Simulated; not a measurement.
**By hand: surface energy of the NbC(100) slab, the mean of its two faces**

This concerns the surface energy of the NbC(100) slab, the mean of its two faces. Reaction: 4 NbC (rock salt) → cell A.

A: a slab of NbC (rock salt, Fm-3m) cut along (100), 8 atoms, oblique cell of 3.17 × 4.49 Å (10.1 Å²), symmetry P4/nmm within 0.02 Å, 6.8 Å thick under 16 Å of vacuum, in-plane vectors held at the crystal's; planes from bottom to top: NbC × 4; all atoms within 0.5 Å of the crystal's sites, in a cell too small to show a reconstruction; spin state with PBE: run without spin.

The program with PAW potentials; structures come from PBE relaxations, nuclei static, no net charge. The program runs with its PAW set soft_1. Other levels take these structures. The lattices are those relaxed with PBE, so at other levels the solids can be strained, which adds to the spread. A dispersion term (D3(BJ), or D4 for r2SCAN) was computed beside these levels and is taken off wherever the name lacks it.

Total energies of the cells in eV, at zero smearing width. They compare only within one column; the weights balance every element.

| cell | atoms | weight | r2SCAN | RPBE |
|---|---|---|---|---|
| A: NbC(100) slab | 8 | +1 | -19264.44547 | -19248.37595 |
| NbC (rock salt) | 2 | −4 | -4816.59201 | -4812.47307 |

r2SCAN: (-19264.44547) − 4 × (-4816.59201) = 1.9226 eV; dividing by 2 × 10.058 Å² and converting at 16.022 J/m² per eV/Å² gives 1.53 J/m².

RPBE: (-19248.37595) − 4 × (-4812.47307) = 1.5163 eV; dividing by 2 × 10.058 Å² and converting at 16.022 J/m² per eV/Å² gives 1.21 J/m².
